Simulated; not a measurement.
Start of a relaxation of Hf-slab on MoSe2 (a run towards one local minimum of the spacing) (MoSe2 trigonal-prismatic (1H); facing atoms over hollows or bridges; layers strained to one cell):

```yaml
crystal:
  lattice:
    - [3.28228, 0.00000, 0.00000]
    - [-1.64114, 2.84254, 0.00000]
    - [0.00000, 0.00000, 31.74000]
  atoms:
    - { symbol: Se, position: [0.66667, 0.33333, 0.28355] }
    - { symbol: Mo, position: [0.33333, 0.66667, 0.33617] }
    - { symbol: Se, position: [0.66667, 0.33333, 0.38878] }
    - { symbol: Hf, position: [0.33333, 0.66667, 0.48015] }
    - { symbol: Hf, position: [0.66667, 0.33333, 0.55892] }
    - { symbol: Hf, position: [0.33333, 0.66667, 0.63768] }
    - { symbol: Hf, position: [0.66667, 0.33333, 0.71645] }
```

All values below come from PBE (plane waves to 420 eV, PAW). No spin–orbit coupling; the runs are not spin-polarised. Its k-point mesh 15×15×1, Fermi–Dirac width 0.05 eV. A dipole correction is on.

Without a dispersion term the force test is met over a range of spacings. Held fixed: the whole cell; x and y of atoms 6, 7 are held; free forces relaxed under 0.012 eV/Å.

**Question.** What does it relax into, and how much energy is released?

**Answer.** The energy falls by 0.571 eV, and the end has space group P3m1, which the start had and the run cannot lower; the largest move of an atom within the cell is 0.543 Å (Se3).

```yaml
crystal:
  lattice:
    - [3.28228, 0.00000, 0.00000]
    - [-1.64114, 2.84254, 0.00000]
    - [0.00000, 0.00000, 31.74000]
  atoms:
    - { symbol: Se, position: [0.66667, 0.33333, 0.29647] }
    - { symbol: Mo, position: [0.33333, 0.66667, 0.34935] }
    - { symbol: Se, position: [0.66667, 0.33333, 0.40589] }
    - { symbol: Hf, position: [0.33333, 0.66667, 0.47088] }
    - { symbol: Hf, position: [0.66667, 0.33333, 0.54704] }
    - { symbol: Hf, position: [0.33333, 0.66667, 0.62942] }
    - { symbol: Hf, position: [0.66667, 0.33333, 0.70264] }
```
